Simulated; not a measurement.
A self-consistent single point of Cu₃Au (Pm-3m, 4 atoms in the cell) with the unnamed code.

Level of theory: PBE with spin-orbit coupling, PAW files (plane waves; the unnamed code).

```yaml
crystal:
  lattice:
    - [3.80711, 0.00000, 0.00000]
    - [0.00000, 3.80711, 0.00000]
    - [0.00000, 0.00000, 3.80711]
  atoms:
    - { symbol: Cu, position: [0.00000, 0.50000, 0.50000] }
    - { symbol: Cu, position: [0.50000, 0.00000, 0.50000] }
    - { symbol: Cu, position: [0.50000, 0.50000, 0.00000] }
    - { symbol: Au, position: [0.00000, 0.00000, 0.00000] }
```

Reference input (self-consistent single point, DFT, PBE, plane waves, PAW files): kpoints.mp_grid.grid = 9 9 9; hamiltonian.xc = pbe; hamiltonian.pseudopotentials = {kind: paw} (the program's default PAW files); scf.occupations.method = gaussian; scf.occupations.width = 0.272 eV. This run's input differs from it in these lines:

Unnamed-code input:
```diff
@@ -14,3 +14,6 @@
   xc: pbe
-  pseudopotentials: { paw: { folder: ./paw }, kind: paw }
+  pseudopotentials: { paw: { folder: ./paw }, kind: paw_fr }
+magnetization:
+  noncollinear: true
+  spin_orbit: true
 scf:
```

The program printed (abridged):

```
SCF iter   1: F=—  HF=-33071.626700 eV  |F-HF|=—  |Δ(HF+E_count)|=         —  Δρ=1.92e-1  dr2=3.54e1  dr2_m=0.00e0 (ungated)  ethr=3.10e-3  |M|=0.00e0 ∫|m|=0.00e0 μB  |m|>n=0.0e0 m-floor=0.0e0 τ_xc=0.0e0  β_m=0.30  ⟨swp⟩=6.8  Hψ=7344  notcnv=0  defer=8
all-band conjugate gradients solve this SCF's bands
preconditioner: auto → Kerker (q_TF=auto, 2.878 Å⁻¹)
spin=Noncollinear: Kerker preconditioning applied to the charge; magnetization (m_x, m_y, m_z) channels mix plain (no charge-response kernel on spin).
   [... lines left out ...]
SCF iter  10: F=—  HF=-33065.614985 eV  |F-HF|=—  |Δ(HF+E_count)|=   5.33e-6  Δρ=5.98e-5  dr2=2.80e-6  dr2_m=0.00e0 (ungated)  ethr=2.71e-8  |M|=0.00e0 ∫|m|=0.00e0 μB  |m|>n=0.0e0 m-floor=0.0e0 τ_xc=0.0e0  β_m=0.95  ⟨swp⟩=1.8  Hψ=1572  notcnv=0  defer=290
SCF iter  11: F=-33065.614984 eV  HF=-33065.614984 eV  |F-HF|=3.63e-9  |Δ(HF+E_count)|=   4.71e-7  Δρ=1.27e-5  dr2=5.06e-8  dr2_m=0.00e0 (ungated)  ethr=1.32e-10  |M|=0.00e0 ∫|m|=0.00e0 μB  |m|>n=0.0e0 m-floor=0.0e0 τ_xc=0.0e0  ⟨swp⟩=9.3  Hψ=7530  notcnv=0
SCF 1 converged in 11 iterations: F = -33065.614984 eV  dr2 = 5.06e-8
Magnetization: |M| = 0.0000 μB,  M = (+0.0000, +0.0000, +0.0000) μB
Absolute magnetization: 0.0000 μB (∫|m|)
  site 0: m = (+0.0000, +0.0000, +0.0000) μB, |m| = 0.0000 μB  (R = 1.11 Å)
  site 1: m = (+0.0000, +0.0000, +0.0000) μB, |m| = 0.0000 μB  (R = 1.11 Å)
  site 2: m = (+0.0000, +0.0000, +0.0000) μB, |m| = 0.0000 μB  (R = 1.11 Å)
  site 3: m = (+0.0000, +0.0000, +0.0000) μB, |m| = 0.0000 μB  (R = 1.11 Å)
Free energy (F): -33065.614984 eV
Internal energy: -33065.577655 eV  (E = F + TS)
E sigma→0 (E₀):  -33065.596319 eV
Entropy (-TS):   -0.037330 eV (-9.332 meV/atom)
Fermi energy:    16.712519 eV
--- Forces (eV/Å), atoms counted from 1 ---
  atom   1  Cu     0.00000000     0.00000000     0.00000000
   [... zero for the other atoms too ...]
--- Stress (GPa, compression-positive) ---
       -3.359796       0.000000       0.000000
       -0.000000      -3.359796       0.000000
        0.000000       0.000000      -3.359796
  P = ⅓ Tr σ = -3.3598 GPa (-33.598 kbar)
  The stress holds the Pulay correction. Without it, at fixed plane waves, as pw.x and ABINIT print it: P = -3.5729 GPa
```

The run converged in 11 iterations. Against the reference run the pressure goes from -2.84 to -3.36 GPa.

The starting cell comes from a database of computed structures (which also holds hypothetical and non-ambient phases and stackings), without a prior relaxation at this level. Its lattice was rescaled by a random factor within 2.5 % of one. With a pressure of about -3 GPa the cell is away from its equilibrium volume at this level. The unnamed code's pressure includes its estimate of the finite-basis (Pulay) stress.
